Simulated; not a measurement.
Unnamed-code run on LiTaO₃ (R3c, 10 atoms in the cell): self-consistent single point.

Level of theory: PBE, PAW files (plane waves; the unnamed code).

```
LiTaO3
1.0
    2.59008     1.49538     4.64688
   -2.59008     1.49538     4.64688
    0.00000    -2.99077     4.64688
Li Ta O
2 2 6
Direct
  0.71678   0.71678   0.71678
  0.21678   0.21678   0.21678
  0.00054   0.00054   0.00054
  0.50054   0.50054   0.50054
  0.77553   0.38569   0.13327
  0.13327   0.77553   0.38569
  0.38569   0.13327   0.77553
  0.63327   0.88569   0.27553
  0.88569   0.27553   0.63327
  0.27553   0.63327   0.88569
```

Reference input (self-consistent single point, DFT, HSE06, plane waves, PAW files made with PBE): basis.ecutwfc = 420 eV; kpoints.mp_grid.grid = 4 4 4; hamiltonian.xc = hse06; hamiltonian.pseudopotentials = {kind: paw} (the program's default PAW files); scf.occupations.method = gaussian; scf.occupations.width = 0.05 eV. This run's input differs from it in these lines:

Unnamed-code input:
```diff
@@ -21,3 +21,3 @@
 hamiltonian:
-  xc: hse06
+  xc: pbe
   pseudopotentials: { paw: { folder: ./paw }, kind: paw }
```

Output (repeated stretches shortened):

```
SCF iter   1: F=—  HF=-23693.356882 eV  |F-HF|=—  |Δ(HF+E_count)|=         —  Δρ=6.77e-2  dr2=4.16e0  ethr=3.10e-3  ⟨swp⟩=6.5  Hψ=2357  notcnv=0
all-band conjugate gradients solve this SCF's bands
preconditioner: auto → Resta (q_TF=auto, 2.526 Å⁻¹)
SCF iter   2: F=—  HF=-23692.803693 eV  |F-HF|=—  |Δ(HF+E_count)|=   5.53e-1  Δρ=3.45e-2  dr2=7.14e-1  ethr=3.10e-3  ⟨swp⟩=2.1  Hψ=1013  notcnv=0  defer=46
   [... lines left out ...]
SCF iter   5: F=—  HF=-23692.818632 eV  |F-HF|=—  |Δ(HF+E_count)|=   4.30e-3  Δρ=4.76e-4  dr2=2.48e-4  ethr=9.92e-6  ⟨swp⟩=2.0  Hψ=766  notcnv=0  defer=46
SCF iter   6: F=—  HF=-23692.818911 eV  |F-HF|=—  |Δ(HF+E_count)|=   2.79e-4  Δρ=1.13e-4  dr2=1.81e-5  ethr=3.64e-7  ⟨swp⟩=2.0  Hψ=769  notcnv=0  defer=46
SCF iter   7: F=—  HF=-23692.818947 eV  |F-HF|=—  |Δ(HF+E_count)|=   3.55e-5  Δρ=2.36e-5  dr2=6.91e-7  ethr=2.67e-8  ⟨swp⟩=2.0  Hψ=887  notcnv=0  defer=46
SCF iter   8: F=-23692.818948 eV  HF=-23692.818948 eV  |F-HF|=2.84e-8  |Δ(HF+E_count)|=   1.13e-6  Δρ=4.23e-6  dr2=1.71e-8  ethr=1.47e-10  ⟨swp⟩=12.1  Hψ=2689  notcnv=0
SCF 1 converged in 8 iterations: F = -23692.818948 eV  dr2 = 1.71e-8
Free energy (F): -23692.818948 eV
Internal energy: -23692.818948 eV  (E = F + TS)
E sigma→0 (E₀):  -23692.818948 eV
Fermi energy:    9.220427 eV
--- Forces (eV/Å), atoms counted from 1 ---
  atom   1  Li     0.00000000     0.00000000     0.02692616
  atom   2  Li    -0.00000000     0.00000000     0.02692616
  atom   3  Ta    -0.00000000     0.00000000    -0.10913754
  atom   4  Ta     0.00000000     0.00000000    -0.10913754
  atom   5  O     -0.03522632    -0.22122525     0.02739813
  atom   6  O      0.20919984     0.08010573     0.02739813
  atom   7  O     -0.17397352     0.14111951     0.02739813
  atom   8  O      0.17397352     0.14111951     0.02739813
  atom   9  O      0.03522632    -0.22122525     0.02739813
  atom  10  O     -0.20919984     0.08010573     0.02739813
--- Stress (GPa, compression-positive) ---
       -1.710801       0.000000       0.000000
       -0.000000      -1.710801       0.000000
       -0.000000       0.000000      -1.461662
  P = ⅓ Tr σ = -1.6278 GPa (-16.278 kbar)
  The stress holds the Pulay correction. Without it, at fixed plane waves, as pw.x and ABINIT print it: P = -2.0026 GPa
```

The run converged in 8 iterations. 

The starting cell comes from a database of computed structures (which also holds hypothetical and non-ambient phases and stackings), without a prior relaxation at this level. Its lattice was rescaled by a random factor within 2.5 % of one. The unnamed code's pressure includes its estimate of the finite-basis (Pulay) stress.
